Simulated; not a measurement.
Base system: MgTe in the wurtzite structure (space group P6_3mc, No. 186; a = 4.561 Å, c = 7.413 Å). Axes: x lies along a and z along c of the hexagonal cell.

Perturbation: biaxial strain −1.75 %, plane normal [001], relaxed out of plane (Cartesian); in-plane vectors clamped, the third vector and the atoms free.

Levels (PAW, earlier PAW set): PBEsol (420 eV, no spin-orbit coupling); HSE06 (420 eV, no SOC); PBEsol+SOC (420 eV, with spin-orbit coupling).

At the geometry relaxed with PBEsol, these levels gave the following band gaps, in shuffled order: (a) 2.11 eV, (b) 3.36 eV, (c) 2.38 eV.

### Question
Match each gap to its level.

### Answer
(a) PBEsol+SOC; (b) HSE06; (c) PBEsol.

Single points use the geometry relaxed with PBEsol. Differences between runs with and without spin-orbit coupling are approximate. With Te present, leaving out spin-orbit coupling can change the band edges. No phonon test of stability was made.
